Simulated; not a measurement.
Start of a relaxation of (V,Ta)N alloy cell TaVN2 (rock salt start), prepared with a machine-learned potential:

```yaml
crystal:
  lattice:
    - [0.00091, 4.28436, 4.28277]
    - [4.28368, 0.00000, 4.28368]
    - [4.28277, 4.28436, 0.00091]
  atoms:
    - { symbol: V, position: [0.00000, 0.00000, 0.00000] }
    - { symbol: V, position: [0.00000, 0.00000, 0.50000] }
    - { symbol: V, position: [0.00000, 0.50000, 0.00000] }
    - { symbol: Ta, position: [0.00000, 0.50000, 0.50000] }
    - { symbol: Ta, position: [0.50000, 0.00000, 0.00000] }
    - { symbol: Ta, position: [0.50000, 0.00000, 0.50000] }
    - { symbol: V, position: [0.50000, 0.50000, 0.00000] }
    - { symbol: Ta, position: [0.50000, 0.50000, 0.50000] }
    - { symbol: N, position: [0.24418, 0.25582, 0.24418] }
    - { symbol: N, position: [0.23819, 0.25000, 0.76181] }
    - { symbol: N, position: [0.24418, 0.75582, 0.24418] }
    - { symbol: N, position: [0.23867, 0.75000, 0.76133] }
    - { symbol: N, position: [0.76133, 0.25000, 0.23867] }
    - { symbol: N, position: [0.75582, 0.24418, 0.75582] }
    - { symbol: N, position: [0.76181, 0.75000, 0.23819] }
    - { symbol: N, position: [0.75582, 0.74418, 0.75582] }
```

Method: PBE (plane waves to 420 eV, PAW). Spin–orbit coupling is left out; the runs are not spin-polarised. Its k-point mesh 5×5×5, Fermi–Dirac width 0.05 eV.

Held fixed: nothing of the cell; free forces relaxed under 0.03 eV/Å.

Problem. What does it relax into, and how much energy is released?

Solution. The energy falls by 0.030 eV, and the end has space group Imma, which the start had and the run cannot lower.

```yaml
crystal:
  lattice:
    - [0.01135, 4.29369, 4.28601]
    - [4.29736, 0.00000, 4.29736]
    - [4.28601, 4.29369, 0.01135]
  atoms:
    - { symbol: V, position: [0.00000, 0.00000, 0.00000] }
    - { symbol: V, position: [0.00000, 0.00000, 0.50000] }
    - { symbol: V, position: [0.00000, 0.50000, 0.00000] }
    - { symbol: Ta, position: [0.00000, 0.50000, 0.50000] }
    - { symbol: Ta, position: [0.50000, 0.00000, 0.00000] }
    - { symbol: Ta, position: [0.50000, 0.00000, 0.50000] }
    - { symbol: V, position: [0.50000, 0.50000, 0.00000] }
    - { symbol: Ta, position: [0.50000, 0.50000, 0.50000] }
    - { symbol: N, position: [0.24634, 0.25366, 0.24634] }
    - { symbol: N, position: [0.24144, 0.25000, 0.75856] }
    - { symbol: N, position: [0.24634, 0.75366, 0.24634] }
    - { symbol: N, position: [0.24330, 0.75000, 0.75670] }
    - { symbol: N, position: [0.75670, 0.25000, 0.24330] }
    - { symbol: N, position: [0.75366, 0.24634, 0.75366] }
    - { symbol: N, position: [0.75856, 0.75000, 0.24144] }
    - { symbol: N, position: [0.75366, 0.74634, 0.75366] }
```
